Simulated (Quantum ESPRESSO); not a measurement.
**σyy against uniaxial strain in zinc-blende BP (space group 216): C12 (Quantum ESPRESSO, LDA)**

```
BP
1.0
    0.00000     2.24673     2.24673
    2.21303     0.00000     2.24673
    2.21303     2.24673     0.00000
B P
1 1
Cartesian
  0.00000   0.00000   0.00000
  3.31954   3.37009   3.37009
```

Method: LDA (PZ), GBRV 1.5 ultrasoft (LDA) pseudopotentials (plane waves; Quantum ESPRESSO). Settings: ecutwfc = 52 Ry; ecutrho = 260 Ry; occupations = smearing; smearing = fd; degauss = 0.000734986 Ry; potentials = {B: b_lda_v1.4.uspp.F.UPF, P: p_lda_v1.5.uspp.F.UPF}; K_POINTS = automatic 14 14 14 0 0 0; conv_thr = 1e-10 Ry; mixing_beta = 0.5. The cell above is the first row's. The rows stretch one cube axis (x) by the strain ε and hold the other two. Stress is positive in tension. In all rows fractional positions and the k mesh are held.

```
ε (%)  σyy (GPa)
-----  ---------
-1.5           ?
-1.0       -0.82
-0.5       -0.37
0.0         0.06
0.5         0.47
1.0         0.86
1.5         1.23
2.0         1.58
```

Taking a parabola for σyy over the 7 complete rows: Least squares gives σyy = 0.060 + 0.8400·ε - 0.0400·ε². Residuals (row less fit): 0.000, 0.000, 0.000, 0.000, 0.000, 0.000, 0.000; standard error 0.000 (degrees of freedom: 4). The slope at ε = 0, 0.8400 GPa per cent, gives C12 ≈ 100 × 0.8400 = 84 GPa, for the static lattice.

### Question
Predict the withheld σyy at ε = -1.5 from the fit, and compare with the calculation.

### Answer
σyy = 0.060 + 0.8400 × (-1.5) - 0.0400 × (-1.5)² = -1.290 GPa. The calculation gives -1.29 GPa, which the fit meets to the printed digits. The row lies outside the fitted rows, so this is an extrapolation.

Carrying the step between the two nearest rows on in a straight line would have given -1.27, off by 0.02; series whose last step already gives the withheld value aren't shown. The reference cell has the volume at which an earlier scan in this program and functional put its minimum by a fit. The runs keep the symmetry of the cell, so they don't test it for distortions. The unstrained cell stands at a pressure of -0.06 GPa, and the constants belong to that pressure. By symmetry this strain leaves no force on the atoms; the largest in the rows is 0.000 eV/Å. Cutoffs and mesh are single choices, not tested for convergence of this quantity. Series with a scatter that would blur these digits, or in which a gap closes, are not shown. Strain series were run only where this level's volume lies within 10 % of a first guess from the measured size.
